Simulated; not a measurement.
Point defect Ba on the Zr site in monoclinic ZrO2

Computed with PBE, PAW (plane waves to 420 eV). The supercell holds 96 host sites (2×2×2 repeats of the unit cell), with a 2×2×2 shifted k-point sampling for the final energies. Site at the start: the Zr site. Energies of charged states are corrected for periodic images (point charge plus alignment at distant sites). Dielectric constants: PBE linear response of the host. Finite-size and sampling errors can reach tenths of an eV here. Spin–orbit coupling is left out. Each state is the lowest found from its start; the neutral one was started only without moments, so a triplet wasn't tried.

Formation energies E_f are given with the Fermi level at the valence-band maximum. Chemical conditions: O-rich (Δμ(Zr) = -10.26 eV, Δμ(Ba) = -5.65 eV, bounded by BaO2 (I4/mmm); only phases computed here count, gases as isolated molecules at 0 K; the ternary BaZrO3 isn't among the bounds, and would lower Δμ(Ba) and raise E_f). Reference phases: Ba: bcc Ba, Zr: hcp Zr.

```csv
charge,moment (μB),point group,largest move off a lattice site (Å),image correction with alignment (eV),"E_f, O-rich (eV)"
+1*,1.0,C1,1.16,–,–
0,not spin-polarised,C1,1.19,0.00,3.33
−1,1.0,C1,0.74,0.02,4.02
−2,not spin-polarised,C1,0.47,0.17,4.63
```

* At this level the carrier isn't localised at the defect: at charge +1 holes occupy the valence band. Such a state is shallow or no state of the defect, and this cell gives it no level.

Point groups are those of the whole cell at tolerances of 0.03 and 0.1 Å ("near" where only the looser one holds); none is given for unsettled states.

Transition levels above the valence-band maximum: ε(0/−1) = 0.69 eV; ε(−1/−2) = 0.61 eV. On the lower envelope of the bound states, inside the gap: (0/−2) at 0.65 eV; the others aren't thermodynamic.

Flagged in the runs: a host whose relaxation on this sampling wasn't shown to rest, a strain field that reaches the edge of the cell.

All states together cost roughly 6 core-hours.
